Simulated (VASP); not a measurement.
SrTiO3: energy against volume

SrTiO3 (cubic perovskite, Pm-3m, 11.984 Å³/atom and stress up to 0.13 GPa in the relaxed cell, cube axes along x, y and z) under an equal strain ε along all three axes. r2SCAN in VASP (plane waves, PAW), 600 eV, 8×8×8 Γ-centred mesh, Gaussian smearing 0.05 eV; ions are relaxed, or left where forces stay under 0.02 eV/Å, within the symmetry of each cell.

Here V stands for volume and E for E less E0.

```
volume (Å³/atom)  E less E0 (meV/atom)  pressure (GPa)
----------------  --------------------  --------------
11.2795                          28.27           12.89
11.4530                          15.87            9.27
11.6283                           7.12            5.93
11.8054                           1.89            2.79
11.9843                           0.00           -0.13
12.1649                           1.31           -2.85
12.3474                           5.62           -5.40
12.5317                          12.77           -7.76
12.7178                          22.68           -9.97
13.0955                              ?               ?
```

The 9 complete rows are fitted with the third-order Birch-Murnaghan form, a cubic in V^(-2/3), E against V. With u = V^(-2/3) - 0.191, the rows have u = 0.007826, 0.005813, 0.003830, 0.001877, -0.000048, -0.001942, -0.003810, -0.005650, -0.007462. Least squares gives E = 0.020 + 183.26·u + 434638·u² + 423610·u³. Residuals (row less fit): -0.007, 0.015, -0.001, -0.008, -0.012, 0.010, 0.012, -0.013, 0.002; standard error 0.013 (degrees of freedom: 5). Its minimum lies at u = -0.000211, so V0 = (0.190789)^(-3/2) = 12.00. There d²E/du² = 868700 and d³E/du³ = 2542000, so B0 = (4/9) × 12.00^(-7/3) × 868700 × 0.160218 = 188 GPa (the last factor turns the table's units into GPa), and B0' = 4 + (2/3) × 0.190789 × (2542000)/868700 = 4.4. B0' rests on the cubic coefficient alone and has a standard error below 0.1 from these residuals.

Estimate the missing E (V = 13.0955); what did the run itself give?

u = -0.011009, so E = 0.020 + 183.26 × (-0.011009) + 434638 × (-0.011009)² + 423610 × (-0.011009)³ = 50.115 meV/atom. The calculation gives 50.11 meV/atom, which the fit meets to the printed digits. The row lies outside the fitted rows, so this is an extrapolation. From the scatter of the fitted rows alone, a prediction at this place has a standard error of 0.054 meV/atom, so the miss is 0.1 times that.

The primitive cell can neither tilt nor turn polar against its symmetry, as such crystals can under strain. Other structures, which can take over under pressure, weren't tried. The same form fitted to the pressure column gives B0' = 4.3; series where the two differ by over 0.4 aren't shown. The pressure passes zero at a slightly smaller volume than the energy's minimum, as computed stress and energy differ a little in a finite plane-wave basis. SrTiO3 is here the ideal cubic form; the compound is cubic at room temperature and distorts at low temperature. Rows are the converged runs of the series near zero and its far end, less any whose ions stayed unrelaxed beside relaxed ones; series whose fitted rows scatter by over a few per cent of the range, as at a crossing or softening among them, aren't shown in this form.
